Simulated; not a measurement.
Consider a (001) superlattice of 4 unit cells of BaSnO3 and 4 of KNbO3 (both in the cubic perovskite type), in-plane lattice that of BaSnO3; the cell holds Ba4O24Sn4K4Nb4 (KNbO3 held in this type, which need not be the stable form; untilted, as the cell's symmetry holds it, where a distortion can lie lower; ending in P4mm with a mean c/a of 0.98, so no longer cubic). Its two interfaces are unlike (SnO2/KO and NbO2/BaO), and charged KO and NbO2 layers meet neutral BaO and SnO2 ones, so fields can remain in the layers. Offsets are the edge of KNbO3 less that of BaSnO3; where fields tilt the edges, they describe this cell and not the step at either interface alone.

Calculation: PBE (plane waves to 420 eV, PAW). No spin–orbit coupling; the runs are not spin-polarised. Its k-point mesh 9×9×1, Fermi–Dirac width 0.05 eV.

Problem. Predict its period and band alignment.

Solution. 
- period = 32.84 Å
- in-plane lattice vector = 4.176 Å
- strain of bulk KNbO3 held on this lattice, in plane and along the normal = +3.72 %, then -1.29 %
- slope of the mean potential energy in BaSnO3 = +5.6 MV/cm × e
- slope of the mean potential energy in KNbO3 = -2.0 MV/cm × e
- valence offset, KNbO3 less BaSnO3 (PBE) = -0.01 eV
- conduction offset, KNbO3 less BaSnO3 (PBE) = +0.84 eV
